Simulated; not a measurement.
Troubleshooting the program: a failed run on CsBr (Pm-3m, 2 atoms in the cell). The aim is a self-consistent single point with DFT, PBEsol, plane waves, default PAW files made with PBE.

Cell that was meant: a = 4.3754 Å, b = 4.3754 Å, c = 4.3754 Å, α = 90.00°, β = 90.00°, γ = 90.00°.

Part of the input:

Input:
```yaml
  atoms:
    - { symbol: Cs, position_ang: [0.000000, 0.000000, 0.000000] }
    - { symbol: Br, position_ang: [2.187683, 2.187683, 2.187683] }
total_charge: -1.0
kpoints:
  mp_grid: { grid: [5, 5, 5] }
hamiltonian:
```

Output, abridged:

```
Error: inconsistent input (scf.occupations.method, magnetization): a σ = 0 step fill (method: fixed, or a smearing width below the step floor) cannot realise an odd electron count (17) without a locked total moment — the per-k integer fill puts the same N_el/2 bands in each spin channel; set magnetization.spin_polarized: true with magnetization.spin_locking.lock_magnetization: hard and an odd magnetization.initial_magnetization (the unpaired electron then fills one channel), or use a smearing method with a finite width, such as fermi_dirac
```

Q: From the messages shown, name the fault and mend the input.

A: The fault is an unintended net charge; here the program stops on it instead of giving results. To fix it, remove the charge. The program stopped before any SCF iteration.

An input that runs soundly differs in these lines (not the only fix; some lines may just follow from the change or write a value another way):
```diff
-total_charge: -1.0
```

With that input, the run converged in 6 iterations: free energy E − TS (on the zero of these files) -8325.8017 eV; top of the valence band (on the code's own zero) 2.47 eV; gap on the k-point mesh 4.13 eV; pressure -1.15 GPa (DFT, PBEsol, plane waves, default PAW files made with PBE).

On the sound input: the starting cell comes from a database of computed structures (which also holds hypothetical and non-ambient phases and stackings), without a prior relaxation at this level. Its lattice was rescaled by a random factor within 2.5 % of one. The program's pressure includes its estimate of the finite-basis (Pulay) stress.
